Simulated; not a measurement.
Start from MgS in the rock salt structure (space group Fm-3m, No. 225; a = 5.230 Å). Axes: x, y, z lie along the cube axes.

Calculations: PBE, no spin-orbit coupling.

Before the change:

* **Band gap**: 2.76 eV
* **Electron mass**: 0.52 mₑ along k, 0.29 mₑ across (at X)

It is then changed as follows: biaxial strain −1.50 %, plane normal [001], relaxed out of plane (Cartesian); in-plane vectors clamped, the third vector and the atoms free.

Q: Predict the new band gap, hole mass, electron mass and ratio −ε⊥/ε∥.

A: The band gap shrinks by 0.06 eV (2.76 eV → 2.70 eV); the hole mass comes out as 0.24 mₑ out of plane, 0.97 mₑ in plane (at Γ); the electron mass goes from 0.52 mₑ along k, 0.29 mₑ across (at X) to 0.51 mₑ along k, 0.30 mₑ across (at X); the ratio −ε⊥/ε∥ is 0.62.

Effective masses come from finite differences of ±0.01 Å⁻¹. Along k means along the line from Γ to the band edge. Stability against distortions was not tested.
